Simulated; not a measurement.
## A computed series for KCl: thickness series

Base system: KCl in the rock salt structure (space group Fm-3m, No. 225; a = 6.381 Å). Axes: x, y, z lie along the cube axes.

Free-standing slabs (2 atom(s) a layer) normal to the z axis with 15 Å of vacuum; in-plane cell held at bulk.

Levels (PAW): PBE (420 eV, no spin-orbit coupling); PBEsol (420 eV, spin-orbit coupling left out).

The base cell above is that of PBE; each level relaxes its own structures.

```json
[
 {"case": "1 layer", "shift of the gap caused by the change, PBE": "-0.44 eV", "shift of the gap caused by the change, PBEsol": "-0.29 eV"},
 {"case": "2 layers", "shift of the gap caused by the change, PBE": "-0.16 eV", "shift of the gap caused by the change, PBEsol": "-0.09 eV"},
 {"case": "3 layers", "shift of the gap caused by the change, PBE": "-0.16 eV", "shift of the gap caused by the change, PBEsol": "-0.10 eV"},
 {"case": "4 layers", "shift of the gap caused by the change, PBE": "-0.13 eV", "shift of the gap caused by the change, PBEsol": "-0.08 eV"},
 {"case": "5 layers", "shift of the gap caused by the change, PBE": "-0.12 eV", "shift of the gap caused by the change, PBEsol": "-0.07 eV"},
 {"case": "6 layers", "shift of the gap caused by the change, PBE": "-0.11 eV", "shift of the gap caused by the change, PBEsol": "-0.07 eV"},
 {"case": "7 layers", "shift of the gap caused by the change, PBE": "-0.11 eV", "shift of the gap caused by the change, PBEsol": "-0.07 eV"}
]
```

PBE lies below PBEsol in every row, by far the most for 1 layer. Near ties aside, they put the cases in the same order.

Whether these cells are dynamically stable was not tested.
